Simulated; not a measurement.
Take PbTiO$_{3}$ (space group P4mm, No. 99) as the base.

```
PbTiO3
1.0
    3.86044     0.00000     0.00000
    0.00000     3.86044     0.00000
    0.00000     0.00000     4.26010
Ti Pb O
1 1 3
Cartesian
  1.93022   1.93022   1.98465
  0.00000   0.00000   0.02554
  1.93022   1.93022   3.74618
  1.93022   0.00000   1.60770
  0.00000   1.93022   1.60770
```

Level of theory: PBEsol (PAW; 420 eV plane waves; spin-orbit coupling left out).

One change was made to it. Results:

```
quantity         base       after
---------  ----------  ----------
band gap      1.70 eV        zero
density    7.93 g/cm³  8.16 g/cm³
c/a ratio       1.104       1.073
```

Task: Which change produced these results?
A. Pb → Tl
B. Pb → C
C. Pb → Hg

Result: A, Pb → Tl. For comparison, the density in the other runs: Pb → Hg gives 8.26 g/cm³; Pb → C gives 3.03 g/cm³.

With Pb present, leaving out spin-orbit coupling can change the band edges. Stability against distortions was not tested. As relaxed here, TiTlO3, TiHgO3 and TiCO3 are hypothetical phases, not in the database extracts checked. No Hubbard U is applied, and correlation can decide whether such a compound is a metal. The final runs are not spin-polarised. An odd electron count without spin: TiTlO3. The zero or small gap of TiHgO3 can change with the level of theory.
